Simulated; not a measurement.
RuSi under load (space group Pm-3m), PBEsol, DFPT electron-phonon coupling, linearised Boltzmann equation. Condition of this run: hydrostatic pressure -4 GPa (the target of the relaxation). Phonon-limited resistivity 4.65 μΩ·cm at 300 K, 6.41 μΩ·cm at 400 K, current-weighted mean free path 40 nm, Drude plasma energy 5.77 eV.

### Question
What temperature coefficient of resistance follows, and how does it compare with 1/T?

### Answer
(ρ₄₀₀ − ρ₃₀₀)/(100 K × ρ₃₀₀) = 3.78×10⁻³ K⁻¹, against 1/T = 3.33×10⁻³ K⁻¹ for a resistivity proportional to T. It lies higher because phonons are still being populated at 300 K; impurities would add a constant and lower it.

### Question
Estimate the electronic thermal conductivity at 300 K by the Wiedemann-Franz law (L₀ = 2.44×10⁻⁸ W·Ω/K²).

### Answer
L₀T/ρ = 2.44×10⁻⁸ × 300/(4.65×10⁻⁸) = 157 W/(m·K). Inelastic scattering puts the true Lorenz number somewhat under L₀ near and below the Debye temperature.

### Question
What is the classical skin depth at 300 K and 100 GHz (nonmagnetic, μ₀ = 1.257×10⁻⁶ H/m)?

### Answer
δ = √(ρ/(π f μ₀)) = 343 nm.

A metal at this level (no band gap). Only scattering by harmonic phonons is included (no impurities, grain boundaries, electron-electron scattering or thermal expansion). Spin-orbit coupling is left out. Halving the electron mesh (28x28x28) moves the resistivity by up to 6 % at 300 K, the mean free path by up to 3 %. Smearing 0.20 eV; phonons on a 5x5x5 q mesh, which this run doesn't test.

Computed structure with no diffraction record at hand here (it may be known, metastable or hypothetical): RuSi under load (space group Pm-3m).
